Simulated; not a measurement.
A self-consistent single point of TiSi2 (C2, 6 atoms in the cell) with the unnamed code.

Method: PBE (plane waves, PAW; the unnamed code).

```yaml
crystal:
  lattice:
    - [0.00000, 4.12987, 4.27569]
    - [2.39668, 0.00000, 4.27569]
    - [2.39668, 4.12987, 0.00000]
  atoms:
    - { symbol: Ti, position: [0.50585, 0.50585, 0.49415] }
    - { symbol: Ti, position: [0.75000, 0.75000, 0.75000] }
    - { symbol: Si, position: [0.83743, 0.16257, 0.83743] }
    - { symbol: Si, position: [0.16257, 0.83743, 0.16257] }
    - { symbol: Si, position: [0.41257, 0.08743, 0.41257] }
    - { symbol: Si, position: [0.08743, 0.41257, 0.08743] }
```

Reference input (self-consistent single point, DFT, PBE, plane waves, default PAW files): basis.ecutwfc = 420 eV; kpoints.mp_grid.grid = 7 7 7; hamiltonian.xc = pbe; hamiltonian.pseudopotentials = {kind: paw} (the program's default PAW files); scf.occupations.method = gaussian; scf.occupations.width = 0.1 eV. This run's input differs from it in these lines:

Unnamed-code input:
```diff
@@ -15,3 +15,3 @@
 kpoints:
-  mp_grid: { grid: [7, 7, 7] }
+  mp_grid: { grid: [10, 10, 10] }
 hamiltonian:
@@ -20,3 +20,3 @@
 scf:
-  occupations: { method: gaussian, width: 0.1 }
+  occupations: { method: gaussian, width: 0.3 }
 output:
```

The program printed (abridged):

```
SCF iter   1: F=—  HF=-7545.957631 eV  |F-HF|=—  |Δ(HF+E_count)|=         —  Δρ=4.12e-3  dr2=2.06e-2  ethr=1.77e-3  ⟨swp⟩=5.6  Hψ=34358  notcnv=0
all-band conjugate gradients solve this SCF's bands
preconditioner: auto → Kerker (q_TF=auto, 2.408 Å⁻¹)
SCF iter   2: F=—  HF=-7545.955454 eV  |F-HF|=—  |Δ(HF+E_count)|=   2.18e-3  Δρ=1.91e-3  dr2=3.78e-3  ethr=5.15e-5  ⟨swp⟩=1.2  Hψ=9644  notcnv=0
SCF iter   3: F=—  HF=-7545.955186 eV  |F-HF|=—  |Δ(HF+E_count)|=   2.67e-4  Δρ=5.63e-4  dr2=3.42e-4  ethr=9.44e-6  ⟨swp⟩=2.6  Hψ=10166  notcnv=0
SCF iter   4: F=—  HF=-7545.955139 eV  |F-HF|=—  |Δ(HF+E_count)|=   4.74e-5  Δρ=9.36e-5  dr2=7.43e-6  ethr=8.55e-7  ⟨swp⟩=2.0  Hψ=10255  notcnv=0
SCF iter   5: F=—  HF=-7545.955132 eV  |F-HF|=—  |Δ(HF+E_count)|=   6.96e-6  Δρ=1.70e-5  dr2=1.62e-7  ethr=1.86e-8  ⟨swp⟩=2.0  Hψ=10231  notcnv=0
SCF iter   6: F=-7545.955132 eV  HF=-7545.955132 eV  |F-HF|=4.23e-9  |Δ(HF+E_count)|=   2.95e-8  Δρ=2.68e-6  dr2=6.48e-9  ethr=2.50e-10  ⟨swp⟩=6.3  Hψ=30330  notcnv=0
SCF 1 converged in 6 iterations: F = -7545.955132 eV  dr2 = 6.48e-9
Free energy (F): -7545.955132 eV
Internal energy: -7545.858394 eV  (E = F + TS)
E sigma→0 (E₀):  -7545.906763 eV
Entropy (-TS):   -0.096738 eV (-16.123 meV/atom)
Fermi energy:    12.527037 eV
--- Forces (eV/Å), atoms counted from 1 ---
  atom   1  Ti    -0.00000000     0.00000000    -0.72782172
  atom   2  Ti     0.00000000     0.00000000     0.07108124
  atom   3  Si     0.00128407    -0.01804790     0.03654482
  atom   4  Si    -0.00128407     0.01804790     0.03654482
  atom   5  Si     0.15662076     0.00975742     0.29182330
  atom   6  Si    -0.15662076    -0.00975742     0.29182330
--- Stress (GPa, compression-positive) ---
        1.054874      -0.542978       0.000000
       -0.542978       0.515833       0.000000
        0.000000       0.000000       1.191522
  P = ⅓ Tr σ = 0.9207 GPa (9.207 kbar)
  The stress holds the Pulay correction. Without it, at fixed plane waves, as pw.x and ABINIT print it: P = 0.8914 GPa
```

The run converged in 6 iterations. Against the reference run the free energy falls by 9.5 meV/atom, the pressure goes from 0.81 to 0.92 GPa and the largest force goes from 0.718 to 0.728 eV/Å.

The starting cell comes from a database of computed structures (which also holds hypothetical and non-ambient phases and stackings), without a prior relaxation at this level. Its lattice was rescaled by up to half a per cent. One atom was moved a little off its site on purpose. Spin polarisation is off. The unnamed code's pressure includes its estimate of the finite-basis (Pulay) stress.

Cost on one core of a shared machine: roughly 50 s.
